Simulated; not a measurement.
Starting structure for a constructed model of the (0001) surface of hcp Co, ferromagnetic, a pseudomorphic layer of Rh in the other hollow (bottom of the slab: a bare face, its two planes held).

```yaml
crystal:
  lattice:
    - [2.49292, 0.00000, 0.00000]
    - [-1.24646, 2.15893, 0.00000]
    - [0.00000, 0.00000, 28.50000]
  atoms:
    - { symbol: Co, position: [0.66667, 0.33333, 0.28099] }
    - { symbol: Co, position: [0.33333, 0.66667, 0.35174] }
    - { symbol: Co, position: [0.66667, 0.33333, 0.42249] }
    - { symbol: Co, position: [0.33333, 0.66667, 0.49324] }
    - { symbol: Co, position: [0.66667, 0.33333, 0.56399] }
    - { symbol: Co, position: [0.33333, 0.66667, 0.63473] }
    - { symbol: Rh, position: [0.00000, 0.00000, 0.71901] }
```

Method: PBE (plane waves to 420 eV, PAW).

Set-up: 7 atoms, 12.5 Å thick at the start with caps and adatoms (thin: gaps and levels are the slab's own); mesh 17x17x1; 0.1 eV smearing; dipole correction on; 2 atoms held, the rest relaxed; held to the start's symmetry, so lower structures may exist; spin-polarised, no spin-orbit, no U. Held atoms (counted from 1): 1, 2.

### Question
Which atoms move most when this structure relaxes, how far, and what energy is gained?

### Answer
the energy falls by 0.14 eV. In PBE it lies 0.03 eV a 1x1 cell over the lowest computed structure of the same composition (a pseudomorphic layer of Rh in the host's stacking). Moves over a fifth of the largest (Å, atoms counted from 1):

```json
[
 {"atom": "Rh7", "Δx": "0.00", "Δy": "0.00", "Δz": "-0.21"}
]
```

Path of the relaxation:

```csv
step,E − E_final (eV),largest force component (eV/Å)
1,0.137,0.936
2,0.001,0.098
3,0.000,0.052
4,0.000,0.004
```
